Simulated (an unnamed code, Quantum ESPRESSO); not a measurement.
A Quantum ESPRESSO input for a self-consistent single point of KSr₃ (Fm-3m, 4 atoms in the cell) (DFT, LDA (PZ), spin-orbit coupling, plane waves, PseudoDojo fully relativistic norm-conserving (PBE) pseudopotentials):

```fortran
&control
   calculation = 'scf',
   prefix = 'KSr3',
   outdir = './tmp',
   pseudo_dir = './',
   verbosity = 'high',
   tprnfor = .true.,
   tstress = .true.,
/
&system
   ibrav = 0,
   nat = 4,
   ntyp = 2,
   ecutwfc = 75,
   occupations = 'smearing',
   smearing = 'fermi-dirac',
   degauss = 0.0036749,
   noncolin = .true.,
   lspinorb = .true.,
   input_dft = 'pz',
/
&electrons
   conv_thr = 1e-8,
/
ATOMIC_SPECIES
K     39.0983  K.upf
Sr    87.6200  Sr.upf
ATOMIC_POSITIONS crystal
K     0.000000000    0.000000000    0.000000000
Sr    0.250000000    0.250000000    0.250000000
Sr    0.750000000    0.750000000    0.750000000
Sr    0.500000000    0.500000000    0.500000000
K_POINTS automatic
5 5 5  0 0 0
CELL_PARAMETERS angstrom
   0.000000000     4.971697000     4.971697000
   4.971697000     0.000000000     4.971697000
   4.971697000     4.971697000     0.000000000
```

**Question.** Write the same calculation as an input for the unnamed code.

**Answer.** One input that does it (others would too):

Unnamed-code input:
```yaml
crystal:
  lattice:
    - [0.00000000, 4.97169700, 4.97169700]
    - [4.97169700, 0.00000000, 4.97169700]
    - [4.97169700, 4.97169700, 0.00000000]
  atoms:
    - { symbol: K, position: [0.00000000, 0.00000000, 0.00000000] }
    - { symbol: Sr, position: [0.25000000, 0.25000000, 0.25000000] }
    - { symbol: Sr, position: [0.75000000, 0.75000000, 0.75000000] }
    - { symbol: Sr, position: [0.50000000, 0.50000000, 0.50000000] }
kpoints:
  mp_grid: { grid: [5, 5, 5] }
hamiltonian:
  xc: lda
  pseudopotentials: { paw: { folder: ./paw }, kind: paw_fr }
magnetization:
  noncollinear: true
  spin_orbit: true
scf:
  occupations: { method: fermi_dirac, width: 0.05 eV }
output:
  forces: true
  eigenvalues: true
  stress: true
```

Basis settings and potentials, where a program has them, do not carry over. This input uses DFT, LDA (PW92) with spin-orbit coupling, plane waves, PAW files made with PBE. LDA parametrisations can differ slightly between programs. Both were run: pressure -1.41 GPa in Quantum ESPRESSO and -1.40 in the unnamed code. The unnamed code's pressure is the one without its finite-basis correction.

On Quantum ESPRESSO: the starting cell comes from a database of computed structures (which also holds hypothetical and non-ambient phases and stackings), without a prior relaxation at this level. Its lattice was rescaled by a random factor within 2.5 % of one.

On the unnamed code: the starting cell comes from a database of computed structures (which also holds hypothetical and non-ambient phases and stackings), without a prior relaxation at this level. Its lattice was rescaled by a random factor within 2.5 % of one.
